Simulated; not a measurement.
For Pd (model structure, started from the diamond type, Fd-3m, No. 227, 2 atoms in the cell), PBE (PAW) gives:

| Property | Result |
|---|---|
| lattice parameter a | 5.808 Å |
| bulk modulus | 66.1 GPa |
| cohesive energy | 2.57 eV/atom |

### Question
What does r²SCAN (plane waves, PAW) give for the same quantities?

### Answer

- lattice constant a: 5.737 Å (decreases by 1.2 %)
- bulk modulus: 76.9 GPa (rises by 16 %)
- cohesive energy: 2.87 eV/atom (goes up by 0.30 eV/atom)

Changes are worked out from the printed values.

Unless a cell is named, each level is at its own relaxed cell (PBE 24.49, r²SCAN 23.60 Å³/atom).

The crystal itself was run without spin with r²SCAN; a magnetic state was not tried in these runs.

Caveats: the bulk modulus is −V dP/dV from two relaxed cells at ±2 % in volume (PBE, r²SCAN). The program's density-functional and Hartree–Fock values are scalar-relativistic unless marked +SOC, with PAW data made under PBE.

A model structure was made by putting elements into a prototype or built by hand; it is no filed structure, need not be a known phase, and can be a saddle point held by its symmetry.
